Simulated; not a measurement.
# How far PBE and r2SCAN part for CaAlSiH, pressure 3 GPa

Base system: CaAlSiH (space group P3m1, No. 156; a = 4.1429 Å, c = 4.6998 Å; a cell from a computed database, its experimental status unchecked).

(Cell as relaxed with PBE.)

Levels (PAW): PBE (420 eV, no SOC); r2SCAN (500 eV, no SOC).

Each level relaxes its own structure.

```json
[
 {"base": "volume per atom", "PBE": "17.46 Å³", "r2SCAN": "17.44 Å³"},
 {"base": "lattice parameter a", "PBE": "4.143 Å", "r2SCAN": "4.126 Å"},
 {"base": "band gap", "PBE": "0.36 eV", "r2SCAN": "0.64 eV"}
]
```

One thing is altered: cell and atoms relaxed at a pressure of 3 GPa.

```json
[
 {"quantity": "hole mass", "PBE": "0.39 mₑ along k, 0.23 mₑ across (at A)", "r2SCAN": "[?]"},
 {"quantity": "band gap", "PBE": "0.26 eV", "r2SCAN": "[?]"},
 {"quantity": "shift of the gap caused by the change", "PBE": "-0.10 eV", "r2SCAN": "[?]"}
]
```

**Question.** Predict the r2SCAN column.

**Answer.** 
- hole mass, r2SCAN: 0.41 mₑ along k, 0.28 mₑ across (at A)
- band gap, r2SCAN: 0.56 eV
- shift of the gap caused by the change, r2SCAN: -0.08 eV

PBE's band gap lies 0.294 eV below r2SCAN's. Neither level is exact; r2SCAN is the comparison here, not a measurement.

Load acts through the strain it causes; cell and atoms are relaxed under it. Effective masses come from finite differences of ±0.01 Å⁻¹. Along k means along the line from Γ to the band edge. Stability against distortions was not tested. The zero or small gap of CaAlSiH under pressure 3 GPa can change with the level of theory.
